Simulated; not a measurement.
Consider BeTe in the zinc blende structure (space group F-43m, No. 216; a = 5.6637 Å). Axes: x, y, z lie along the cube axes.

Perturbation: the cell is stretched by 5.20 % along z with no lateral relaxation; the atoms relax in the strained cell.

Levels (PAW): PBE (420 eV, without spin-orbit coupling); r2SCAN (500 eV, no spin-orbit coupling); HSE06 (420 eV, no SOC); PBE+SOC (420 eV, noncollinear with spin-orbit coupling).

One geometry, relaxed with PBE, under each level:

The valence-band top lists the three highest levels at Γ (Kramers pairs under SOC), from the VBM.

```tsv
level	band gap	lowest conduction level above the VBM at special points	valence-band top at Γ	electron mass	hole mass	pressure
PBE	1.95 eV	X 1.95 eV; M 2.27 eV; N 2.74 eV; S₀ 3.06 eV	0.00, 0.00, -0.28 eV	2.4 mₑ along k, 0.27 mₑ across (at X)	–	-2.59 GPa
r2SCAN	2.30 eV	X 2.30 eV; M 2.64 eV; N 3.18 eV; S₀ 3.44 eV	–	3.0 mₑ along k, 0.27 mₑ across (at X)	–	-2.89 GPa
HSE06	2.62 eV	X 2.62 eV; M 2.95 eV; N 3.53 eV; Γ 4.15 eV	–	–	–	–
PBE+SOC	…	…	…	…	…	-2.56 GPa
```

**Question.** Give the withheld PBE+SOC results.

**Answer.** 
- PBE+SOC, band gap: 1.66 eV
- PBE+SOC, lowest conduction level above the VBM at special points: X 1.66 eV; M 1.98 eV; N 2.45 eV; S₀ 2.76 eV
- PBE+SOC, valence-band top at Γ: 0.00, -0.18, -1.04 eV
- PBE+SOC, electron mass: 2.4 mₑ along k, 0.28 mₑ across (at X)
- PBE+SOC, hole mass: 0.34 mₑ along z, 0.22 mₑ across (at Γ)

Single points use the geometry relaxed with PBE. Their cutoffs differ, which shifts pressures a little. The hybrid gap comes from the SCF mesh plus the semilocal run's edge points and a few special points and is an upper bound. The spin-orbit shifts are approximate. Spin-orbit coupling, missing from the scalar runs, can matter with Te. Masses are band curvatures over ±0.01 Å⁻¹ around the edge. Along k means along the line from Γ to the band edge. Stability against distortions was not tested. Labels are those of the standard path for the cell's own space group.
